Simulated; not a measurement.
# Step by step: formation energy of the neutral C_i + V_C in SiC (3C, zinc blende, F-43m)

This concerns the formation energy of the neutral C_i + V_C in SiC (3C, zinc blende, F-43m). Reaction: 108 SiC (3C, zinc blende) → cell A.

A: a supercell of 216 sites of SiC (3C, zinc blende, F-43m) with one empty C site amid 4 Si; C off the lattice sites (1 C at 1.33 Å and 1 Si at 1.72 Å); the closest two of these centres are 7.8 Å apart; spin state with PBE: run without spin.

Method: PAW, neutral cells at 0 K with nuclei at rest, on structures from PBE. The program runs with its default PAW set. Larger cells are relaxed from a start prepared with the learned potential CHGNet, on a coarser mesh till forces fall under 0.03 eV/Å, which some starts already meet. A dispersion term (D3(BJ), or D4 for r2SCAN) was computed beside these levels and is taken off wherever the name lacks it. Mesh and cell size may move defect energies by 0.1 eV or more. Cell A has symmetry Cm within 0.02 Å and got no random move, so less symmetric positions, which may lie lower, weren't tried.

Total energies of the cells in eV, at zero smearing width. They compare only within one column; the weights balance every element.

```csv
cell,atoms,weight,PBE
A: SiC:C_i + V_C,216,+1,-95802.27779
"SiC (3C, zinc blende)",216,−1,-95813.30503
```

PBE: (-95802.27779) − (-95813.30503) = 11.027 eV.
